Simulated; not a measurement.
Start of a relaxation of a (9,0) ZnO nanotube:

```
CELL_PARAMETERS angstrom
     20.50000     0.00000     0.00000
      0.00000    20.50000     0.00000
      0.00000     0.00000     5.69845
ATOMIC_POSITIONS crystal
  Zn 0.72988 0.50000 0.66667
  O  0.71602 0.57862 0.83333
  O  0.72988 0.50000 0.33333
  Zn 0.67610 0.64777 0.66667
  O  0.61494 0.69908 0.83333
  Zn 0.71602 0.57862 0.16667
  O  0.67610 0.64777 0.33333
  Zn 0.53992 0.72639 0.66667
  O  0.46008 0.72639 0.83333
  Zn 0.61494 0.69908 0.16667
  O  0.53992 0.72639 0.33333
  Zn 0.38506 0.69908 0.66667
  O  0.32390 0.64777 0.83333
  Zn 0.46008 0.72639 0.16667
  O  0.38506 0.69908 0.33333
  Zn 0.28398 0.57862 0.66667
  O  0.27012 0.50000 0.83333
  Zn 0.32390 0.64777 0.16667
  O  0.28398 0.57862 0.33333
  Zn 0.28398 0.42138 0.66667
  O  0.32390 0.35223 0.83333
  Zn 0.27012 0.50000 0.16667
  O  0.28398 0.42138 0.33333
  Zn 0.38506 0.30092 0.66667
  O  0.46008 0.27361 0.83333
  Zn 0.32390 0.35223 0.16667
  O  0.38506 0.30092 0.33333
  Zn 0.53992 0.27361 0.66667
  O  0.61494 0.30092 0.83333
  Zn 0.46008 0.27361 0.16667
  O  0.53992 0.27361 0.33333
  Zn 0.67610 0.35223 0.66667
  O  0.71602 0.42138 0.83333
  Zn 0.61494 0.30092 0.16667
  O  0.67610 0.35223 0.33333
  Zn 0.71602 0.42138 0.16667
```

Level of theory: PBE (plane waves to 420 eV, PAW). Mesh 1×1×6. No spin polarisation. It repeats along c; a and b span vacuum. A hypothetical model, rolled from the flat sheet. Fermi–Dirac width 0.02 eV. Atoms and the period are free.

What does it relax into, and how much energy is released?

The free energy falls by 0.356 eV a period.

```
CELL_PARAMETERS angstrom
     20.50000     0.00000     0.00000
      0.00000    20.50000     0.00000
      0.00000     0.00000     5.65057
ATOMIC_POSITIONS crystal
  Zn 0.72861 0.50000 0.66723
  O  0.72006 0.58009 0.83277
  O  0.73418 0.50000 0.33277
  Zn 0.67512 0.64694 0.66723
  O  0.61709 0.70280 0.83277
  Zn 0.71482 0.57819 0.16723
  O  0.67940 0.65053 0.33277
  Zn 0.53970 0.72513 0.66723
  O  0.45934 0.73062 0.83277
  Zn 0.61430 0.69797 0.16723
  O  0.54066 0.73062 0.33277
  Zn 0.38570 0.69797 0.66723
  O  0.32060 0.65053 0.83277
  Zn 0.46030 0.72513 0.16723
  O  0.38291 0.70280 0.33277
  Zn 0.28518 0.57819 0.66723
  O  0.26582 0.50000 0.83277
  Zn 0.32488 0.64694 0.16723
  O  0.27994 0.58009 0.33277
  Zn 0.28518 0.42181 0.66723
  O  0.32060 0.34947 0.83277
  Zn 0.27139 0.50000 0.16723
  O  0.27994 0.41991 0.33277
  Zn 0.38570 0.30203 0.66723
  O  0.45934 0.26938 0.83277
  Zn 0.32488 0.35306 0.16723
  O  0.38291 0.29720 0.33277
  Zn 0.53970 0.27487 0.66723
  O  0.61709 0.29720 0.83277
  Zn 0.46030 0.27487 0.16723
  O  0.54066 0.26938 0.33277
  Zn 0.67512 0.35306 0.66723
  O  0.72006 0.41991 0.83277
  Zn 0.61430 0.30203 0.16723
  O  0.67940 0.34947 0.33277
  Zn 0.71482 0.42181 0.16723
```
